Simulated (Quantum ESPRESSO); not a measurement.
Quantum ESPRESSO run on Mg14ZnSb (P-6m2, 16 atoms in the cell): self-consistent single point

Level of theory: PBEsol, PseudoDojo standard norm-conserving (PBESOL) pseudopotentials (plane waves; Quantum ESPRESSO).

Input:

```fortran
&control
  calculation = 'scf'
  prefix = 'run'
  outdir = './out'
  pseudo_dir = './'
  verbosity = 'high'
  tprnfor = .true.
  tstress = .true.
/
&system
  ibrav = 4
  A = 6.33616989
  C = 10.29863000
  nat = 16
  ntyp = 3
  ecutwfc = 85
  occupations = 'smearing'
  smearing = 'methfessel-paxton'
  degauss = 0.0099958
/
&electrons
  conv_thr = 1e-10
  mixing_beta = 0.4
/
ATOMIC_SPECIES
Mg    24.3050  Mg.upf
Zn    65.3800  Zn.upf
Sb   121.7600  Sb.upf
ATOMIC_POSITIONS crystal
Mg    0.99979000    0.49989500    0.00000000
Mg    0.50010500    0.00021000    0.00000000
Mg    0.50010500    0.49989500    0.00000000
Mg    0.99935000    0.49967500    0.50000000
Mg    0.50032500    0.00065000    0.50000000
Mg    0.50032500    0.49967500    0.50000000
Mg    0.16702000    0.83298000    0.24496000
Mg    0.66596000    0.83298000    0.75504000
Mg    0.16702000    0.33404000    0.24496000
Mg    0.16702000    0.83298000    0.75504000
Mg    0.66596000    0.83298000    0.24496000
Mg    0.16702000    0.33404000    0.75504000
Mg    0.66666667    0.33333333    0.24952000
Mg    0.66666667    0.33333333    0.75048000
Zn    0.00000000    0.00000000    0.00000000
Sb    0.00000000    0.00000000    0.50000000
K_POINTS automatic
4 4 2  0 0 0
```

Output, abridged:

```
     G-vector sticks info
     --------------------
     sticks:   dense  smooth     PW     G-vecs:    dense   smooth      PW
     Sum        3355    3355    913               255733   255733   35735

     bravais-lattice index     =            4
     lattice parameter (alat)  =      11.9736  a.u.
     unit-cell volume          =    2416.3526 (a.u.)^3
     number of atoms/cell      =           16
     number of atomic types    =            3
     number of electrons       =       175.00
     number of Kohn-Sham states=          106
     kinetic-energy cutoff     =      85.0000  Ry
     charge density cutoff     =     340.0000  Ry
     scf convergence threshold =      1.0E-10
     mixing beta               =       0.4000
     number of iterations used =            8  plain     mixing
     Exchange-correlation= PBESOL
                           (   1   4  10   8   0   0   0)

     crystal axes: (cart. coord. in units of alat)
               a(1) = (   1.000000   0.000000   0.000000 )
               a(2) = (  -0.500000   0.866025   0.000000 )
               a(3) = (   0.000000   0.000000   1.625372 )

     reciprocal axes: (cart. coord. in units 2 pi/alat)
               b(1) = (  1.000000  0.577350 -0.000000 )
               b(2) = (  0.000000  1.154701  0.000000 )
               b(3) = (  0.000000 -0.000000  0.615244 )

     ./Mg.upf
     Pseudo is Norm-conserving, Zval = 10.0
     Using radial grid of 1510 points,  4 beta functions with:

     ./Zn.upf
     Pseudo is Norm-conserving + core correction, Zval = 20.0
     Using radial grid of 1312 points,  6 beta functions with:

     ./Sb.upf
     Pseudo is Norm-conserving + core correction, Zval = 15.0
     Using radial grid of 1426 points,  8 beta functions with:

     atomic species   valence    mass     pseudopotential
     Mg               10.00    24.30500     Mg( 1.00)
     Zn               20.00    65.38000     Zn( 1.00)
   [... lines left out ...]
        13        Mg     tau(  13) = (  0.6666667  0.3333333  0.2495200  )
        14        Mg     tau(  14) = (  0.6666667  0.3333333  0.7504800  )
        15        Zn     tau(  15) = (  0.0000000  0.0000000  0.0000000  )
        16        Sb     tau(  16) = (  0.0000000  0.0000000  0.5000000  )

     number of k points=     8  Methfessel-Paxton smearing, width (Ry)=  0.0100
                       cart. coord. in units 2pi/alat
        k(    1) = (   0.0000000   0.0000000   0.0000000), wk =   0.0625000
        k(    2) = (   0.0000000   0.0000000  -0.3076220), wk =   0.0625000
        k(    3) = (   0.0000000   0.2886751   0.0000000), wk =   0.3750000
        k(    4) = (   0.0000000   0.2886751  -0.3076220), wk =   0.3750000
        k(    5) = (   0.0000000  -0.5773503   0.0000000), wk =   0.1875000
        k(    6) = (   0.0000000  -0.5773503  -0.3076220), wk =   0.1875000
        k(    7) = (   0.2500000   0.4330127   0.0000000), wk =   0.3750000
        k(    8) = (   0.2500000   0.4330127  -0.3076220), wk =   0.3750000

     Dense  grid:   255733 G-vectors     FFT dimensions: (  72,  72, 120)

     Initial potential from superposition of free atoms

     starting charge     174.9883, renormalised to     175.0000
     Self-consistent Calculation

     iteration #  1     ecut=    85.00 Ry     beta= 0.40
     Davidson diagonalization with overlap

---- Real-time Memory Report at c_bands before calling an iterative solver
           748 MiB given to the printing process from OS
           684 MiB allocation reported by mallinfo(arena+hblkhd)
------------------
     ethr =  1.00E-02,  avg # of iterations =  4.6
     Minimization algorithm failed to find Fermi energy: reverting to bisection
     Possible cause: smearing is larger than the electronic band-gap.

     Threshold (ethr) on eigenvalues was too large:
     Diagonalizing with lowered threshold

     Davidson diagonalization with overlap

---- Real-time Memory Report at c_bands before calling an iterative solver
           904 MiB given to the printing process from OS
           679 MiB allocation reported by mallinfo(arena+hblkhd)
------------------
     ethr =  6.12E-05,  avg # of iterations =  8.8

     total energy              =   -2259.95235471 Ry
     estimated scf accuracy    <       0.10617951 Ry

   [... lines left out ...]
------------------
     ethr =  1.44E-05,  avg # of iterations =  2.4

     total energy              =   -2259.95545102 Ry
     estimated scf accuracy    <       0.01787705 Ry

   [... 6 blocks of this kind left out ...]

     iteration # 10     ecut=    85.00 Ry     beta= 0.40
     Davidson diagonalization with overlap

---- Real-time Memory Report at c_bands before calling an iterative solver
          1041 MiB given to the printing process from OS
           828 MiB allocation reported by mallinfo(arena+hblkhd)
------------------
     ethr =  4.73E-12,  avg # of iterations =  2.8

     total energy              =   -2259.95895619 Ry
     estimated scf accuracy    <          8.3E-10 Ry

     iteration # 11     ecut=    85.00 Ry     beta= 0.40
     Davidson diagonalization with overlap

---- Real-time Memory Report at c_bands before calling an iterative solver
          1049 MiB given to the printing process from OS
           828 MiB allocation reported by mallinfo(arena+hblkhd)
------------------
     ethr =  4.72E-13,  avg # of iterations =  2.4
     End of self-consistent calculation

          k = 0.0000 0.0000 0.0000 ( 32163 PWs)   bands (ev):

  -119.0566 -73.3617 -73.3611 -73.3611 -69.3589 -69.3573 -69.3573 -69.2606
   -69.2606 -69.2589 -69.2589 -69.2589 -69.2589 -69.0980 -69.0964 -69.0964
   -69.0332 -69.0332 -36.3398 -36.3398 -36.3299 -36.3234 -36.3146 -36.3117
   -36.3117 -36.3013 -36.3013 -36.2363 -36.2360 -36.2290 -36.2290 -36.2287
   -36.2287 -36.2243 -36.2239 -36.2228 -36.2228 -36.2224 -36.2224 -36.2117
   -36.2116 -36.2063 -36.2063 -36.2062 -36.2062 -36.0695 -36.0672 -36.0667
   -36.0667 -36.0647 -36.0647 -36.0543 -36.0439 -36.0439 -36.0013 -36.0010
   -36.0008 -36.0008 -36.0007 -36.0007 -22.3309 -22.3216 -22.3216 -22.3030
   -22.3030  -3.3484  -0.2810  -0.2579  -0.2579  -0.2509  -0.2509  -0.1364
     0.6845   2.0654   3.0098   3.0098   3.8478   4.3468   4.4026   4.4043
     4.4043   4.9429   4.9429   5.1087   5.1705   5.4068   5.4068   5.4497
     6.0639   6.1438   6.1438   6.1490   6.1490   7.9367   8.8690   9.2337
     9.2337   9.2606   9.2606   9.5021   9.7063   9.7063  10.0817  10.3347
    10.3347  11.1834

     occupation numbers
     1.0000   1.0000   1.0000   1.0000   1.0000   1.0000   1.0000   1.0000
     1.0000   1.0000   1.0000   1.0000   1.0000   1.0000   1.0000   1.0000
     1.0000   1.0000   1.0000   1.0000   1.0000   1.0000   1.0000   1.0000
     1.0000   1.0000   1.0000   1.0000   1.0000   1.0000   1.0000   1.0000
     1.0000   1.0000   1.0000   1.0000   1.0000   1.0000   1.0000   1.0000
     1.0000   1.0000   1.0000   1.0000   1.0000   1.0000   1.0000   1.0000
     1.0000   1.0000   1.0000   1.0000   1.0000   1.0000   1.0000   1.0000
     1.0000   1.0000   1.0000   1.0000   1.0000   1.0000   1.0000   1.0000
     1.0000   1.0000   1.0000   1.0000   1.0000   1.0000   1.0000   1.0000
     1.0000   1.0000   1.0000   1.0000   1.0000   1.0000   1.0000   1.0000
     1.0000   1.0000   1.0000   1.0000   1.0000   1.0000   1.0000   1.0000
     1.0000   1.0000   1.0000   1.0000   1.0000  -0.0000  -0.0000  -0.0000
    -0.0000  -0.0000  -0.0000  -0.0000  -0.0000  -0.0000  -0.0000  -0.0000
    -0.0000  -0.0000

   [... lines left out ...]
     the Fermi energy is     6.6914 ev
!    total energy              =   -2259.95895619 Ry
   [... lines left out ...]
     atom    4 type  1   force =     0.00015241    0.00008799    0.00000000
     atom    5 type  1   force =     0.00000000   -0.00017599    0.00000000
     atom    6 type  1   force =    -0.00015241    0.00008799    0.00000000
     atom    7 type  1   force =    -0.00203952    0.00117752   -0.00475623
     atom    8 type  1   force =     0.00203952    0.00117752    0.00475623
     atom    9 type  1   force =     0.00000000   -0.00235503   -0.00475623
     atom   10 type  1   force =    -0.00203952    0.00117752    0.00475623
     atom   11 type  1   force =     0.00203952    0.00117752   -0.00475623
     atom   12 type  1   force =    -0.00000000   -0.00235503    0.00475623
     atom   13 type  1   force =    -0.00000000    0.00000000   -0.00116535
     atom   14 type  1   force =     0.00000000    0.00000000    0.00116535
     atom   15 type  2   force =     0.00000000    0.00000000    0.00000000
     atom   16 type  3   force =     0.00000000    0.00000000    0.00000000

     Total force =     0.013137     Total SCF correction =     0.000028

          total   stress  (Ry/bohr**3)                   (kbar)     P=       -8.98
  -0.00006929   0.00000000   0.00000000          -10.19        0.00        0.00
   0.00000000  -0.00006929  -0.00000000            0.00      -10.19       -0.00
   0.00000000  -0.00000000  -0.00004448            0.00       -0.00       -6.54

   JOB DONE.
```

The run converged in 11 iterations.

The starting cell comes from a database of computed structures (which also holds hypothetical and non-ambient phases and stackings), without a prior relaxation at this level.

Cost on one core of a shared machine: roughly 20 min.
